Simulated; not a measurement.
# A computed series for CdTe: response to strain

Take CdTe in the zinc blende structure (space group F-43m, No. 216; a = 6.489 Å) as the base.

Strains are applied to the cell and any free atomic positions relax.

Computed with PBEsol/PAW, no spin-orbit coupling.

Notes on the quantities. energy relative to the base: free energy F.

```
variant                   band gap   pressure    electron mass  energy relative to the base
------------------------  --------  ---------  ---------------  ---------------------------
base                       0.65 eV   0.01 GPa  0.055 mₑ (at Γ)                   0 meV/atom
isotropic strain −2.50 %   0.87 eV   3.78 GPa  0.068 mₑ (at Γ)                 +27 meV/atom
isotropic strain −2.00 %       ___        ___              ___                          ___
isotropic strain −1.00 %   0.74 eV   1.35 GPa  0.060 mₑ (at Γ)                +4.2 meV/atom
isotropic strain +0.50 %   0.61 eV  -0.59 GPa  0.052 mₑ (at Γ)                +0.9 meV/atom
isotropic strain +1.00 %   0.56 eV  -1.14 GPa  0.049 mₑ (at Γ)                +3.8 meV/atom
isotropic strain +1.50 %   0.52 eV  -1.65 GPa  0.047 mₑ (at Γ)                +8.4 meV/atom
isotropic strain +2.00 %   0.48 eV  -2.12 GPa  0.044 mₑ (at Γ)                 +15 meV/atom
isotropic strain +2.50 %   0.44 eV  -2.56 GPa  0.041 mₑ (at Γ)                 +22 meV/atom
isotropic strain +3.00 %   0.40 eV  -2.96 GPa  0.038 mₑ (at Γ)                 +32 meV/atom
```

**Question.** What belongs in the blanks?

**Answer.** 
- isotropic strain −2.00 %, band gap: 0.83 eV
- isotropic strain −2.00 %, pressure: 2.91 GPa
- isotropic strain −2.00 %, electron mass: 0.065 mₑ (at Γ)
- isotropic strain −2.00 %, energy relative to the base: +17 meV/atom

Spin-orbit coupling, missing from the scalar runs, can matter with Te. Effective masses come from finite differences of ±0.01 Å⁻¹. No phonon test of stability was made.
